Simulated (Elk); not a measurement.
Band structure of Be (P-1, 2 atoms in the cell).

```
CELL_PARAMETERS angstrom
      2.26478     0.00000     0.00000
     -1.13239     1.96136     0.00000
      0.00000     0.00000     3.57410
ATOMIC_POSITIONS crystal
  Be 0.33279 0.66981 0.75034
  Be 0.66721 0.33019 0.24966
```

Method of the run: PBE, all-electron FP-LAPW, Elk's shipped species files, default APW+lo basis run with Elk.

Settings: xctype = 20; stype = 0; swidth = 0.00999582 Ha; ngridk = 13 13 8; maxscl = 100.

The starting cell comes from a database of computed structures (which also holds hypothetical and non-ambient phases and stackings), without a prior relaxation at this level. Its atoms were displaced at random from the sites of space group no. 194. Values depend on the basis (sphere radii, cutoffs, local orbitals), which need not be converged.

Levels in eV from the Fermi level, bands 1 to 6:
```tsv
point	1	2	3	4	5	6
Γ	-11.18	-4.32	1.22	16.11	16.22	18.99
M	-4.85	-2.99	3.77	6.65	6.87	9.55
K	-2.32	-0.88	-0.83	6.78	6.87	6.91
A	-9.03	-9.02	10.81	10.86	17.79	17.80
L	-3.48	-3.48	1.73	1.73	12.16	12.18
H	-0.98	-0.98	0.49	0.51	6.46	6.46
```

Bands cross the Fermi level along this path, so the cell is metallic at this level.
